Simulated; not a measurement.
Consider Sr in the fcc (Cu type) structure (space group Fm-3m, No. 225; a = 6.101 Å).

Calculations: r2SCAN/PAW, spin-orbit coupling left out.

For the base:

The magnetic state is not spin-polarised, the largest site moment is 0.00 μB and the lattice parameter a is 6.101 Å.

One thing is altered: Eu takes the place of Sr on all its sites; the structure is relaxed again, in a one-atom cell with ferromagnetic order set.

Tabulated Pauling electronegativity and covalent radius: Sr 0.95, 1.95 Å; Eu 1.20, 1.98 Å.

**Question.** What happens to the largest site moment?

**Answer.** The largest site moment goes from zero to 7.39 μB.

**Question.** Estimate the effect on the lattice parameter a.

**Answer.** The lattice parameter a decreases by 0.569 Å, from 6.101 Å to 5.532 Å.

The one-atom cell allows no antiferromagnetic or spiral order, so the ferromagnetic order of Eu is a choice of the set-up and not a result. The state of the 4f shell was not checked for lower solutions. Whether these cells are dynamically stable was not tested. For Eu in this form, whether it has been made was not checked. This is not the structure that Eu has at room temperature and ambient pressure.
